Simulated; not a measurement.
# zinc-blende BAs: the defect As on the B site (broken-bond start)

Level of theory: PBE, PAW (plane waves to 420 eV). Cell: 64 sites, 2×2×2; final energies on a 2×2×2 shifted mesh. Sites at the start: the B site; started 0.95 Å off site, one bond broken. Finite-size correction: monopole term and site-potential alignment. Dielectric constants: PBE linear response of the host. Host gap at this level: 1.20 eV. Finite-size and sampling errors can reach tenths of an eV here. PBE underestimates the host's gap, which shifts levels and can delocalise carriers. Spin–orbit coupling is left out. Each state is the lowest found from its start.

| charge | moment (μB) | largest move off a lattice site (Å) | image correction with alignment (eV) |
|---|---|---|---|
| +1 | 1.0 | 0.32 | 0.44 |
| 0 | not spin-polarised | 0.35 | 0.00 |
| −1* | fractional | 0.37 | – |

* At this level the carrier isn't localised at the defect: at charge −1 electrons occupy the conduction band. Such a state is shallow or no state of the defect, and this cell gives it no level.

Starting moments that weren't kept: charge −1 began with 1 μB and ended with 0.5.

No other site or start that was run ended lower by more than 0.1 eV.

Transition levels above the valence-band maximum: ε(+1/0) = 0.73 eV. On the lower envelope of the bound states that were run, inside the gap: (+1/0) at 0.73 eV. As on the B site brings two extra electrons and could also give up both, but charge +2 wasn't run, so a (+2/+1) level isn't ruled out.

Flagged in the runs: a doubtful potential alignment.
